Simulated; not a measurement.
# Σ41 (338) [1-10] symmetric tilt, annealed from start 1, in Al (fcc)

Prepared with Mendelev's EAM (Al_mm.eam.fs) (LAMMPS): 40 ps at 600 K, cooling over 40 ps and minimisation with the cell free along the normal, at the potential's lattice parameter; then scaled to the PBE one. Geometry as solved with the unnamed code with PBE, support functions at accuracy medium on the grid of 420 eV.

```xyz
684
Lattice="25.88 0.00 0.00 0.00 17.15 0.00 0.00 0.00 26.02" Properties=species:S:1:pos:R:3 pbc="T T T"
Al     0.31     2.87    25.42
Al     7.55     1.44     0.89
Al     2.72    14.30     0.88
Al     1.04    15.73     2.78
Al    10.10     1.44     2.24
Al     5.36     0.01     2.04
Al     3.27     0.01     3.77
Al     1.14     0.01     5.53
Al    14.87     0.01     2.41
Al    12.31     0.01     1.08
Al     7.89    14.30     3.35
Al     5.69    15.73     4.55
Al     3.52    15.73     6.31
Al     1.12    15.73     8.04
Al    19.24     2.87    26.14
Al    17.06     1.44     1.25
Al    12.66     1.44     3.53
Al    10.45     0.01     4.72
Al     8.24     1.44     5.78
Al     5.99     0.01     7.10
Al     3.46     0.01     8.75
Al     0.99     0.01    10.52
Al    21.77     2.87     1.36
Al    19.60    15.73     2.61
Al    17.43     0.01     3.72
Al    15.21     1.44     4.88
Al    13.02    14.30     5.96
Al    10.82    15.73     7.20
Al     8.23    15.73     8.47
Al     5.72    15.73     9.65
Al     3.30    15.73    11.23
Al     0.96    15.73    13.02
Al    24.48     0.01     2.50
Al    22.21     1.44     3.70
Al    20.11     0.01     5.12
Al    17.75     1.44     6.12
Al    15.53     0.01     7.38
Al    12.96     0.01     8.68
Al    10.41     0.01     9.65
Al     7.95     0.01    10.89
Al     5.56     0.01    12.15
Al    24.73    15.73     4.87
Al    22.42    15.73     6.40
Al    20.03    15.73     7.66
Al    17.58    15.73     8.90
Al    15.02    15.73     9.88
Al    12.45    15.73    11.17
Al    10.24     0.01    12.43
Al     7.87    15.73    13.43
Al    24.68     0.01     7.32
Al    22.26     0.01     8.90
Al    19.75     0.01    10.09
Al    17.17     0.01    11.35
Al    14.97     1.44    12.60
Al    12.77     0.01    13.68
Al    24.53    15.73     9.79
Al    22.00    15.73    11.45
Al    19.75     0.01    12.77
Al    17.53    15.73    13.83
Al    24.47     0.01    12.24
Al    22.30     0.01    14.00
Al     0.31     5.73    25.42
Al     7.55     4.30     0.89
Al     2.72     0.01     0.88
Al     1.03     1.44     2.77
Al    10.10     4.30     2.24
Al     5.36     2.87     2.04
Al     3.27     2.87     3.77
Al     1.14     2.87     5.53
Al    14.87     2.87     2.41
Al    12.31     2.87     1.08
Al     7.89     0.01     3.35
Al     5.69     1.44     4.55
Al     3.51     1.44     6.31
Al     1.12     1.44     8.03
Al    19.24     5.73    26.14
Al    17.06     4.30     1.25
Al    12.66     4.30     3.53
Al    10.45     2.87     4.72
Al     8.24     4.30     5.78
Al     5.99     2.87     7.10
Al     3.46     2.87     8.75
Al     0.99     2.87    10.52
Al    21.77     5.73     1.36
Al    19.60     1.44     2.61
Al    17.43     2.87     3.72
Al    15.21     4.30     4.88
Al    13.02     0.01     5.96
Al    10.82     1.44     7.20
Al     8.23     1.44     8.47
Al     5.72     1.44     9.65
Al     3.31     1.44    11.23
Al     0.96     1.44    13.02
Al    24.48     2.87     2.50
Al    22.21     4.30     3.70
Al    20.11     2.87     5.12
Al    17.75     4.30     6.12
Al    15.53     2.87     7.38
Al    12.96     2.87     8.67
Al    10.41     2.87     9.65
Al     7.95     2.87    10.89
Al     5.56     2.87    12.15
Al    24.73     1.44     4.87
Al    22.42     1.44     6.40
Al    20.03     1.44     7.66
Al    17.58     1.44     8.90
Al    15.02     1.44     9.88
Al    12.45     1.44    11.17
Al    10.24     2.87    12.43
Al     7.87     1.44    13.43
Al    24.68     2.87     7.32
Al    22.26     2.87     8.90
Al    19.75     2.87    10.08
Al    17.17     2.87    11.35
Al    14.97     4.30    12.60
Al    12.77     2.87    13.68
Al    24.52     1.44     9.80
Al    22.00     1.44    11.45
Al    19.75     2.87    12.77
Al    17.53     1.44    13.83
Al    24.47     2.87    12.24
Al    22.30     2.87    14.00
Al     0.31     8.59    25.42
Al     7.55     7.16     0.89
Al     2.72     2.87     0.88
Al     1.03     4.30     2.77
Al    10.10     7.16     2.24
Al     5.36     5.73     2.04
Al     3.27     5.73     3.77
Al     1.14     5.73     5.53
Al    14.87     5.73     2.41
Al    12.31     5.73     1.08
Al     7.89     2.87     3.35
Al     5.69     4.30     4.55
Al     3.51     4.30     6.31
Al     1.12     4.30     8.03
Al    19.24     8.59    26.14
Al    17.06     7.16     1.25
Al    12.66     7.16     3.53
Al    10.45     5.73     4.72
Al     8.24     7.16     5.78
Al     5.99     5.73     7.10
Al     3.46     5.73     8.75
Al     0.99     5.73    10.52
Al    21.77     8.59     1.36
Al    19.60     4.30     2.61
Al    17.43     5.73     3.72
Al    15.21     7.16     4.88
Al    13.02     2.87     5.96
Al    10.82     4.30     7.20
Al     8.23     4.30     8.47
Al     5.72     4.30     9.65
Al     3.31     4.30    11.23
Al     0.96     4.30    13.02
Al    24.48     5.73     2.50
Al    22.21     7.16     3.70
Al    20.11     5.73     5.13
Al    17.75     7.16     6.12
Al    15.53     5.73     7.38
Al    12.96     5.73     8.68
Al    10.41     5.73     9.65
Al     7.95     5.73    10.89
Al     5.56     5.73    12.15
Al    24.73     4.30     4.87
Al    22.42     4.30     6.40
Al    20.03     4.30     7.66
Al    17.58     4.30     8.90
Al    15.02     4.30     9.88
Al    12.45     4.30    11.17
Al    10.24     5.73    12.43
Al     7.87     4.30    13.43
Al    24.68     5.73     7.32
Al    22.26     5.73     8.90
Al    19.75     5.73    10.08
Al    17.17     5.73    11.35
Al    14.97     7.16    12.60
Al    12.77     5.73    13.68
Al    24.52     4.30     9.80
Al    22.00     4.30    11.45
Al    19.74     5.73    12.77
Al    17.53     4.30    13.83
Al    24.47     5.73    12.24
Al    22.30     5.73    14.00
Al     0.31    11.44    25.42
Al     7.55    10.02     0.89
Al     2.72     5.73     0.88
Al     1.03     7.16     2.78
Al    10.10    10.02     2.24
Al     5.36     8.59     2.04
Al     3.27     8.59     3.77
Al     1.14     8.59     5.53
Al    14.87     8.59     2.41
Al    12.31     8.59     1.08
Al     7.89     5.73     3.35
Al     5.69     7.16     4.55
Al     3.51     7.16     6.31
Al     1.12     7.16     8.03
Al    19.24    11.44    26.14
Al    17.06    10.02     1.25
Al    12.66    10.02     3.53
Al    10.45     8.59     4.72
Al     8.24    10.02     5.78
Al     5.99     8.59     7.10
Al     3.46     8.59     8.75
Al     0.99     8.59    10.52
Al    21.77    11.44     1.36
Al    19.60     7.16     2.61
Al    17.44     8.59     3.72
Al    15.21    10.02     4.87
Al    13.02     5.73     5.96
Al    10.82     7.16     7.20
Al     8.23     7.15     8.47
Al     5.72     7.16     9.65
Al     3.31     7.16    11.23
Al     0.96     7.16    13.02
Al    24.48     8.59     2.50
Al    22.21    10.01     3.71
Al    20.11     8.59     5.13
Al    17.75    10.02     6.12
Al    15.53     8.59     7.38
Al    12.96     8.59     8.67
Al    10.41     8.59     9.65
Al     7.95     8.58    10.89
Al     5.56     8.58    12.15
Al    24.73     7.16     4.87
Al    22.42     7.16     6.40
Al    20.03     7.16     7.66
Al    17.58     7.16     8.90
Al    15.02     7.16     9.88
Al    12.45     7.16    11.17
Al    10.24     8.59    12.43
Al     7.87     7.16    13.43
Al    24.68     8.59     7.32
Al    22.26     8.58     8.90
Al    19.75     8.59    10.09
Al    17.17     8.59    11.35
Al    14.96    10.01    12.60
Al    12.77     8.58    13.68
Al    24.52     7.16     9.80
Al    22.00     7.16    11.45
Al    19.75     8.59    12.77
Al    17.53     7.16    13.83
Al    24.47     8.59    12.24
Al    22.30     8.59    14.01
Al     0.31    14.30    25.41
Al     7.55    12.87     0.89
Al     2.72     8.59     0.88
Al     1.03    10.02     2.77
Al    10.10    12.87     2.24
Al     5.36    11.44     2.04
Al     3.27    11.44     3.77
Al     1.14    11.44     5.53
Al    14.87    11.44     2.41
Al    12.31    11.44     1.08
Al     7.89     8.59     3.35
Al     5.69    10.02     4.55
Al     3.51    10.01     6.31
Al     1.12    10.01     8.04
Al    19.24    14.30    26.14
Al    17.06    12.87     1.25
Al    12.66    12.87     3.53
Al    10.45    11.44     4.72
Al     8.24    12.88     5.78
Al     5.99    11.44     7.10
Al     3.46    11.44     8.75
Al     0.99    11.44    10.52
Al    21.77    14.30     1.36
Al    19.61    10.02     2.61
Al    17.44    11.44     3.72
Al    15.21    12.87     4.88
Al    13.02     8.59     5.95
Al    10.82    10.01     7.20
Al     8.23    10.01     8.47
Al     5.72    10.01     9.65
Al     3.31    10.01    11.23
Al     0.96    10.01    13.02
Al    24.48    11.44     2.50
Al    22.21    12.87     3.71
Al    20.11    11.44     5.13
Al    17.75    12.87     6.12
Al    15.53    11.44     7.38
Al    12.96    11.44     8.68
Al    10.41    11.44     9.65
Al     7.95    11.44    10.89
Al     5.56    11.44    12.15
Al    24.73    10.02     4.87
Al    22.42    10.01     6.40
Al    20.03    10.01     7.66
Al    17.58    10.01     8.90
Al    15.02    10.01     9.88
Al    12.45    10.01    11.17
Al    10.24    11.44    12.43
Al     7.87    10.01    13.43
Al    24.68    11.44     7.32
Al    22.26    11.44     8.90
Al    19.75    11.44    10.09
Al    17.17    11.44    11.35
Al    14.97    12.87    12.60
Al    12.77    11.44    13.68
Al    24.52    10.01     9.80
Al    22.00    10.01    11.45
Al    19.74    11.44    12.77
Al    17.53    10.01    13.83
Al    24.47    11.44    12.24
Al    22.30    11.44    14.00
Al     0.31     0.01    25.42
Al     7.55    15.73     0.89
Al     2.72    11.45     0.88
Al     1.04    12.87     2.78
Al    10.10    15.73     2.24
Al     5.36    14.30     2.04
Al     3.27    14.30     3.77
Al     1.14    14.30     5.53
Al    14.87    14.30     2.41
Al    12.31    14.30     1.08
Al     7.89    11.44     3.35
Al     5.69    12.87     4.55
Al     3.52    12.87     6.31
Al     1.12    12.87     8.04
Al    19.24     0.01    26.14
Al    17.06    15.73     1.25
Al    12.66    15.73     3.53
Al    10.45    14.30     4.72
Al     8.24    15.73     5.78
Al     5.99    14.30     7.10
Al     3.46    14.30     8.76
Al     0.99    14.30    10.52
Al    21.77     0.01     1.36
Al    19.61    12.87     2.61
Al    17.44    14.30     3.72
Al    15.21    15.73     4.88
Al    13.02    11.44     5.96
Al    10.82    12.87     7.20
Al     8.23    12.87     8.47
Al     5.72    12.87     9.65
Al     3.30    12.87    11.23
Al     0.96    12.87    13.02
Al    24.48    14.30     2.50
Al    22.21    15.73     3.71
Al    20.11    14.30     5.12
Al    17.75    15.73     6.12
Al    15.53    14.30     7.38
Al    12.96    14.30     8.67
Al    10.41    14.30     9.65
Al     7.95    14.30    10.89
Al     5.56    14.30    12.15
Al    24.73    12.87     4.87
Al    22.42    12.87     6.40
Al    20.03    12.87     7.66
Al    17.58    12.87     8.90
Al    15.02    12.87     9.88
Al    12.45    12.87    11.17
Al    10.24    14.30    12.43
Al     7.87    12.87    13.43
Al    24.68    14.30     7.32
Al    22.26    14.30     8.90
Al    19.75    14.30    10.08
Al    17.17    14.30    11.35
Al    14.97    15.73    12.60
Al    12.77    14.30    13.68
Al    24.52    12.87     9.80
Al    22.00    12.87    11.46
Al    19.75    14.30    12.77
Al    17.53    12.87    13.83
Al    24.47    14.30    12.24
Al    22.30    14.30    14.01
Al     4.93     1.44    25.65
Al     2.45     1.44    24.30
Al     9.76     2.87    25.79
Al     7.17     2.87    24.50
Al     4.64     2.87    23.18
Al     2.12     2.87    21.73
Al    14.51     1.44    25.96
Al    11.97     1.44    24.66
Al     9.41     1.44    23.36
Al     6.87     1.44    22.06
Al     4.33     1.44    20.74
Al     1.80     1.44    19.16
Al    16.70     2.87    24.82
Al    14.17     2.87    23.51
Al    11.62     2.87    22.21
Al     9.08     2.87    20.90
Al     6.55     2.87    19.62
Al     4.02     2.87    18.34
Al     3.50     1.44    16.04
Al    21.43     1.44    24.95
Al    18.90     1.44    23.67
Al    16.36     1.44    22.36
Al    13.82     1.44    21.06
Al    11.28     1.44    19.76
Al     8.74     1.44    18.43
Al     6.21     1.44    17.19
Al     3.25     0.01    13.68
Al     1.07     0.01    15.78
Al    23.96     1.44    26.23
Al    23.65     2.87    23.83
Al    21.11     2.87    22.52
Al    18.57     2.87    21.22
Al    16.02     2.87    19.91
Al    13.48     2.87    18.61
Al    10.92     2.87    17.30
Al     8.38     2.87    15.94
Al     5.77     2.87    14.85
Al    25.86     1.44    22.85
Al    23.35     1.44    21.39
Al    20.81     1.44    20.08
Al    18.22     1.44    18.78
Al    15.67     1.44    17.47
Al    13.11     1.44    16.14
Al    10.55     1.44    14.83
Al    25.53     2.87    20.27
Al    23.06     2.87    18.92
Al    20.43     2.87    17.66
Al    17.88     2.87    16.31
Al    15.32     2.87    15.02
Al    25.26     1.44    17.67
Al    22.62     1.44    16.51
Al    20.09     1.44    15.20
Al    24.71     1.44    14.78
Al     4.93     4.30    25.65
Al     2.45     4.30    24.30
Al     9.76     5.73    25.79
Al     7.17     5.73    24.50
Al     4.64     5.73    23.18
Al     2.12     5.73    21.73
Al    14.51     4.30    25.96
Al    11.97     4.30    24.66
Al     9.41     4.30    23.36
Al     6.87     4.30    22.06
Al     4.33     4.30    20.74
Al     1.80     4.30    19.16
Al    16.70     5.73    24.82
Al    14.17     5.73    23.51
Al    11.62     5.73    22.21
Al     9.08     5.73    20.90
Al     6.55     5.73    19.62
Al     4.02     5.73    18.34
Al     3.50     4.30    16.05
Al    21.43     4.30    24.95
Al    18.90     4.30    23.67
Al    16.36     4.30    22.36
Al    13.82     4.30    21.06
Al    11.28     4.30    19.76
Al     8.74     4.30    18.43
Al     6.21     4.30    17.19
Al     3.25     2.87    13.68
Al     1.07     2.87    15.78
Al    23.96     4.30    26.23
Al    23.65     5.73    23.83
Al    21.11     5.73    22.51
Al    18.57     5.73    21.22
Al    16.02     5.73    19.91
Al    13.48     5.73    18.61
Al    10.92     5.73    17.30
Al     8.38     5.73    15.94
Al     5.77     5.73    14.85
Al    25.86     4.30    22.85
Al    23.35     4.30    21.39
Al    20.81     4.30    20.08
Al    18.22     4.30    18.78
Al    15.67     4.30    17.47
Al    13.11     4.30    16.14
Al    10.55     4.30    14.83
Al    25.53     5.73    20.27
Al    23.06     5.73    18.92
Al    20.43     5.73    17.66
Al    17.88     5.73    16.31
Al    15.32     5.73    15.02
Al    25.26     4.30    17.67
Al    22.62     4.30    16.51
Al    20.09     4.30    15.20
Al    24.71     4.30    14.78
Al     4.93     7.16    25.65
Al     2.45     7.16    24.30
Al     9.76     8.59    25.79
Al     7.17     8.59    24.50
Al     4.64     8.59    23.18
Al     2.12     8.59    21.72
Al    14.51     7.16    25.96
Al    11.97     7.16    24.66
Al     9.41     7.16    23.36
Al     6.87     7.16    22.06
Al     4.33     7.16    20.74
Al     1.80     7.16    19.16
Al    16.70     8.59    24.82
Al    14.17     8.59    23.51
Al    11.62     8.59    22.21
Al     9.08     8.59    20.90
Al     6.55     8.59    19.62
Al     4.02     8.59    18.34
Al     3.50     7.16    16.05
Al    21.43     7.16    24.95
Al    18.90     7.16    23.67
Al    16.36     7.16    22.36
Al    13.82     7.16    21.06
Al    11.28     7.16    19.76
Al     8.74     7.16    18.43
Al     6.21     7.16    17.19
Al     3.25     5.73    13.68
Al     1.07     5.73    15.78
Al    23.96     7.16    26.23
Al    23.65     8.59    23.83
Al    21.11     8.59    22.52
Al    18.57     8.59    21.22
Al    16.02     8.59    19.91
Al    13.48     8.59    18.61
Al    10.92     8.59    17.30
Al     8.38     8.59    15.94
Al     5.77     8.59    14.85
Al    25.86     7.16    22.85
Al    23.35     7.16    21.39
Al    20.81     7.16    20.08
Al    18.22     7.16    18.78
Al    15.67     7.16    17.47
Al    13.11     7.16    16.14
Al    10.55     7.16    14.83
Al    25.53     8.59    20.27
Al    23.06     8.59    18.92
Al    20.43     8.59    17.66
Al    17.88     8.59    16.31
Al    15.32     8.59    15.02
Al    25.26     7.16    17.67
Al    22.62     7.16    16.51
Al    20.09     7.16    15.20
Al    24.71     7.16    14.78
Al     4.93    10.02    25.65
Al     2.45    10.01    24.30
Al     9.76    11.44    25.79
Al     7.17    11.44    24.50
Al     4.64    11.44    23.18
Al     2.12    11.44    21.72
Al    14.50    10.02    25.96
Al    11.97    10.01    24.66
Al     9.41    10.01    23.36
Al     6.87    10.01    22.06
Al     4.33    10.01    20.74
Al     1.80    10.02    19.15
Al    16.71    11.44    24.82
Al    14.17    11.44    23.51
Al    11.62    11.44    22.21
Al     9.08    11.44    20.90
Al     6.55    11.44    19.62
Al     4.03    11.44    18.34
Al     3.50    10.01    16.05
Al    21.43    10.01    24.96
Al    18.90    10.01    23.67
Al    16.36    10.01    22.36
Al    13.81    10.01    21.06
Al    11.28    10.01    19.76
Al     8.74    10.01    18.43
Al     6.21    10.01    17.19
Al     3.25     8.59    13.68
Al     1.07     8.58    15.78
Al    23.96    10.01    26.23
Al    23.65    11.44    23.83
Al    21.11    11.44    22.52
Al    18.57    11.44    21.22
Al    16.02    11.44    19.91
Al    13.48    11.44    18.61
Al    10.92    11.44    17.30
Al     8.38    11.44    15.94
Al     5.77    11.44    14.85
Al    25.86    10.01    22.85
Al    23.35    10.02    21.39
Al    20.81    10.02    20.08
Al    18.22    10.01    18.78
Al    15.67    10.01    17.47
Al    13.11    10.01    16.14
Al    10.55    10.01    14.83
Al    25.53    11.44    20.27
Al    23.06    11.44    18.92
Al    20.43    11.44    17.66
Al    17.88    11.44    16.31
Al    15.32    11.44    15.02
Al    25.26    10.01    17.67
Al    22.62    10.02    16.51
Al    20.09    10.01    15.20
Al    24.71    10.01    14.78
Al     4.93    12.87    25.65
Al     2.45    12.87    24.30
Al     9.76    14.30    25.79
Al     7.17    14.30    24.50
Al     4.64    14.30    23.18
Al     2.12    14.30    21.73
Al    14.51    12.87    25.96
Al    11.97    12.87    24.66
Al     9.41    12.87    23.36
Al     6.87    12.87    22.06
Al     4.33    12.87    20.74
Al     1.80    12.87    19.16
Al    16.71    14.30    24.82
Al    14.17    14.30    23.51
Al    11.62    14.30    22.21
Al     9.08    14.30    20.90
Al     6.55    14.30    19.62
Al     4.03    14.30    18.34
Al     3.50    12.87    16.05
Al    21.43    12.87    24.96
Al    18.90    12.87    23.67
Al    16.36    12.87    22.36
Al    13.81    12.87    21.06
Al    11.28    12.87    19.75
Al     8.74    12.87    18.43
Al     6.21    12.87    17.19
Al     3.25    11.44    13.68
Al     1.07    11.44    15.78
Al    23.96    12.87    26.23
Al    23.65    14.30    23.83
Al    21.11    14.30    22.51
Al    18.57    14.30    21.22
Al    16.02    14.30    19.91
Al    13.48    14.30    18.61
Al    10.92    14.30    17.30
Al     8.38    14.30    15.94
Al     5.77    14.30    14.85
Al    25.86    12.87    22.85
Al    23.35    12.87    21.39
Al    20.81    12.87    20.08
Al    18.22    12.87    18.78
Al    15.67    12.87    17.47
Al    13.11    12.87    16.14
Al    10.55    12.87    14.83
Al    25.53    14.30    20.27
Al    23.06    14.30    18.92
Al    20.43    14.30    17.66
Al    17.88    14.30    16.31
Al    15.32    14.30    15.02
Al    25.26    12.87    17.67
Al    22.62    12.87    16.51
Al    20.09    12.87    15.20
Al    24.71    12.87    14.78
Al     4.93    15.73    25.65
Al     2.45    15.73    24.30
Al     9.76     0.01    25.79
Al     7.17     0.01    24.50
Al     4.64     0.01    23.18
Al     2.12     0.01    21.73
Al    14.50    15.73    25.97
Al    11.97    15.73    24.66
Al     9.41    15.73    23.36
Al     6.87    15.73    22.06
Al     4.33    15.73    20.74
Al     1.80    15.73    19.16
Al    16.70     0.01    24.82
Al    14.17     0.01    23.51
Al    11.62     0.01    22.21
Al     9.08     0.01    20.90
Al     6.55     0.01    19.62
Al     4.02     0.01    18.34
Al     3.50    15.73    16.05
Al    21.43    15.73    24.95
Al    18.90    15.73    23.67
Al    16.36    15.73    22.36
Al    13.81    15.73    21.06
Al    11.28    15.73    19.75
Al     8.74    15.73    18.43
Al     6.21    15.73    17.19
Al     3.25    14.30    13.68
Al     1.07    14.30    15.77
Al    23.96    15.73    26.23
Al    23.65     0.01    23.83
Al    21.11     0.01    22.51
Al    18.57     0.01    21.22
Al    16.02     0.01    19.91
Al    13.48     0.01    18.61
Al    10.92     0.01    17.30
Al     8.38     0.01    15.94
Al     5.77     0.01    14.85
Al    25.86    15.73    22.85
Al    23.34    15.73    21.39
Al    20.81    15.73    20.08
Al    18.22    15.73    18.78
Al    15.67    15.73    17.47
Al    13.11    15.73    16.14
Al    10.55    15.73    14.83
Al    25.53     0.01    20.27
Al    23.06     0.01    18.92
Al    20.43     0.01    17.66
Al    17.88     0.01    16.31
Al    15.32     0.01    15.02
Al    25.26    15.73    17.67
Al    22.62    15.73    16.51
Al    20.09    15.73    15.20
Al    24.71    15.73    14.78
```
